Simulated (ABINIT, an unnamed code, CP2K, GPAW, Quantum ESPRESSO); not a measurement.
# Code comparison for ZrGeSe (P4/nmm, 6 atoms in the cell)

Self-consistent single point, at a second geometry (lattice scaled by 0.98). First geometry:

```
CELL_PARAMETERS angstrom
      3.63083     0.00000     0.00000
      0.00000     3.63083     0.00000
      0.00000     0.00000     8.16948
ATOMIC_POSITIONS crystal
  Zr 0.00000 0.50000 0.73901
  Zr 0.50000 0.00000 0.26099
  Ge 0.00000 0.00000 0.00000
  Ge 0.50000 0.50000 0.00000
  Se 0.50000 0.00000 0.62245
  Se 0.00000 0.50000 0.37755
```

Shared settings, as the unnamed code writes them: kpoints.mp_grid.grid = 6 6 3; scf.occupations.method = gaussian; scf.occupations.width = 0.1 eV. Potentials and cutoffs stand in the table.

```json
[
 {"code": "GPAW", "model": "LDA (Perdew-Wang 92), GPAW PAW datasets LDA (gpaw-data 1.0.1)", "ΔF from the first geometry (meV/atom)": "45.1", "pressure (GPa)": "11.66", "largest force (eV/Å)": "0.442", "cutoff": "550 eV"},
 {"code": "CP2K", "model": "LDA (Pade form), GPW, TZVP-MOLOPT-SR-GTH basis, GTH-PADE potentials (GTH_POTENTIALS)", "ΔF from the first geometry (meV/atom)": "44.6", "pressure (GPa)": "11.70", "largest force (eV/Å)": "0.320", "cutoff": "grid 500 Ry"},
 {"code": "Quantum ESPRESSO", "model": "LDA (PZ), PSlibrary PAW (LDA) pseudopotentials", "ΔF from the first geometry (meV/atom)": "51.2", "pressure (GPa)": "12.75", "largest force (eV/Å)": "0.449", "cutoff": "55 Ry"},
 {"code": "ABINIT", "model": "LDA (PW92), PAW (JTH v2.0 LDA PAW)", "ΔF from the first geometry (meV/atom)": "47.8", "pressure (GPa)": "11.83", "largest force (eV/Å)": "0.439", "cutoff": "571 eV"},
 {"code": "unnamed code", "model": "LDA (PW92), PAW files made with PBE", "ΔF from the first geometry (meV/atom)": "46.8", "pressure (GPa)": "12.06", "largest force (eV/Å)": "0.431", "cutoff": "default"}
]
```

For ABINIT (by 0.4 GPa) the energy change implies a higher mean pressure, against the two pressures, than for the other programs: a sign of finite-basis (Pulay) stress.

Size of the force on each atom (eV/Å): Sizes of forces hide their directions.

```json
[
 {"code": "GPAW", "Zr1": "0.442", "Zr2": "0.442", "Ge3": "0.000", "Ge4": "0.000", "Se5": "0.261", "Se6": "0.261"},
 {"code": "CP2K", "Zr1": "0.308", "Zr2": "0.308", "Ge3": "0.000", "Ge4": "0.000", "Se5": "0.320", "Se6": "0.320"},
 {"code": "Quantum ESPRESSO", "Zr1": "0.449", "Zr2": "0.449", "Ge3": "0.000", "Ge4": "0.000", "Se5": "0.316", "Se6": "0.316"},
 {"code": "ABINIT", "Zr1": "0.439", "Zr2": "0.439", "Ge3": "0.000", "Ge4": "0.000", "Se5": "0.300", "Se6": "0.300"},
 {"code": "unnamed code", "Zr1": "0.431", "Zr2": "0.431", "Ge3": "0.000", "Ge4": "0.000", "Se5": "0.287", "Se6": "0.287"}
]
```

The spread over the programs that give each value: ΔF from the first geometry within 6.6 meV/atom; pressure within 1.09 GPa; largest force within 0.129 eV/Å.

CP2K uses small atom-centred bases, whose incompleteness enters pressures, forces and empty levels differently from a plane-wave cutoff. The unnamed code's pressure is given at a fixed set of plane waves, as the other plane-wave codes print theirs; with its correction for the finite basis it is 12.09 GPa. The same LDA comes in different parametrisations, which differ slightly. In the force vectors, CP2K (by 0.132) lies more than 0.08 eV/Å from the median of the plane-wave programs.

The starting cell comes from a database of computed structures (which also holds hypothetical and non-ambient phases and stackings), without a prior relaxation at this level. Its lattice was rescaled by a random factor within 2.5 % of one. For this run, on top of that: lattice scaled by 0.98.

Keys are those of the unnamed code.
